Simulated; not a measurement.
Band offset of GaAs/Al0.875Ga0.125As (0001) on GaAs by the potential line-up, from a (0001) superlattice of 6 layers of GaAs and 6 of Al0.875Ga0.125As (both in the wurtzite type), in-plane lattice that of GaAs; the cell holds Ga27As48Al21 (GaAs held in this type, which need not be the stable form; the alloy is one fixed pattern in a 16-atom cell, repeated, and so ordered). Offsets are the edge of Al0.875Ga0.125As less that of GaAs.

Values marked by level come from PBE (plane waves to 420 eV, PAW); HSE06 (plane waves to 420 eV, PAW). Geometries and values that name no level are of the first. Spin–orbit coupling is left out; PBE gaps are too small against experiment. Its k-point mesh 5×5×1, Fermi–Dirac width 0.01 eV. HSE06 ran on meshes of its own (6×6×3, 3×3×3); its edges and gaps are taken over the mesh and over extra points off it, mostly where PBE has its edges.

| quantity (eV) | GaAs | Al0.875Ga0.125As |
|---|---|---|
| valence edge over the bulk's mean potential (HSE06) | 1.294 | 0.771 |
| conduction edge over the same (HSE06) | 2.304 | 2.752 |

In the superlattice the mean electrostatic potential energy in Al0.875Ga0.125As lies +0.108 eV against that in GaAs (PBE).

Problem. Work out the offsets and the type of alignment.

Solution. Valence: 0.771 − (1.294) + (+0.108) = -0.415 eV. Conduction: 2.752 − (2.304) + (+0.108) = +0.556 eV. The junction is type I (straddling).
